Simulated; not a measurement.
Start of a relaxation of hcp Mg (1 1 0) on alpha quartz (1 0 0) (film strained to the substrate, started from cuts of the bulks and a machine-learned relaxation; slabs Si7O16 and Mg12, which can lie off the formulas), prepared with a machine-learned potential:…

```xyz
35
Lattice="5.5095 0.0000 0.0752 0.0000 5.0211 -0.0559 0.7796 0.5782 21.4649" Properties=species:S:1:pos:R:3 pbc="T T T"
Si     2.0288     4.4312     1.5514
O      1.2179     0.3765     2.6647
O      3.0102     0.3326     0.6651
O      0.9807     3.5226     0.6683
O      2.9982     3.4018     2.4023
Si     1.9632     1.8608     6.0215
Si     5.6299     0.4922     3.9397
Si     3.7725     2.9892     3.7741
O      1.2643     2.7344     7.1994
O      4.9349     4.0657     4.1495
O      2.6930     2.8876     4.9907
O      0.8421     0.9766     5.2398
O      4.4729     1.5471     3.5040
O      3.0665     0.8681     6.6841
Si     1.7610     4.4391    10.3475
Si     5.5405     2.9204     8.3207
Si     3.7493     0.3726     8.0746
O      1.2019     5.5858    11.3590
O      4.8128     1.4910     8.6090
O      2.6300     0.1173     9.2152
O      0.5801     3.5060     9.6686
O      4.4944     3.9890     7.6805
O      2.5788     3.4312    11.3627
Mg     1.1009     2.3117    12.2243
Mg     2.5851     4.8035    12.8964
Mg     3.5465     2.3057    14.4716
Mg     5.3785     4.8149    14.4202
Mg     0.7203     2.3267    15.9596
Mg     2.5966     4.8409    16.0063
Mg     3.3893     2.3656    17.6686
Mg     5.3126     4.8657    17.6345
Mg     0.5540     2.3765    19.1728
Mg     2.5322     4.9153    19.1495
Mg     2.9515     2.5354    21.1654
Mg     5.5179     4.9534    21.2580
```

The numbers are results of PBE (plane waves to 420 eV, PAW), not measurements. Scalar-relativistic, without spin–orbit coupling; the runs are not spin-polarised. Its k-point mesh 6×6×1, Fermi–Dirac width 0.05 eV.

Held fixed: cell quantities a, b, gamma; free forces relaxed under 0.04 eV/Å.

### Question
What does it relax into, and how much energy is released?

### Answer
The energy falls by 0.655 eV, and the end has space group P1.

```xyz
35
Lattice="5.5001 0.0047 0.3300 0.0027 5.0198 -0.1285 1.7837 0.2578 20.5645" Properties=species:S:1:pos:R:3 pbc="T T T"
Si     2.2168     4.3913     1.4593
O      1.3815     0.3031     2.6627
O      3.1933     0.3077     0.6723
O      1.2027     3.4825     0.5557
O      3.2441     3.3665     2.2750
Si     1.9426     1.8724     5.8985
Si     5.6946     0.4368     4.0956
Si     3.8658     2.9410     3.7161
O      1.2379     2.7912     7.0495
O      4.9709     4.0246     4.2258
O      2.6664     2.8491     4.8216
O      0.8135     0.9454     5.1848
O      4.5869     1.4959     3.5498
O      3.0667     0.9121     6.5887
Si     1.7980     4.3292    10.1235
Si     5.4523     2.9657     8.3614
Si     3.6535     0.4391     8.0258
O      1.1339     5.2327    11.3168
O      4.7180     1.5358     8.5985
O      2.4257     0.2877     9.0895
O      0.4616     3.5303     9.4956
O      4.4139     4.0315     7.7058
O      2.9196     3.3134    10.7089
Mg     2.2986     1.8467    12.0082
Mg     4.5185     4.1816    11.7206
Mg     4.8262     1.9241    13.7716
Mg     6.7002     4.4428    13.7545
Mg     1.9569     1.9954    15.1607
Mg     3.7982     4.5011    15.0649
Mg     4.5633     2.0685    16.8979
Mg     6.4081     4.5593    16.9201
Mg     1.6176     2.0707    18.2963
Mg     3.5893     4.6309    18.2059
Mg     4.1423     2.1545    20.2382
Mg     6.7250     4.5737    20.4951
```
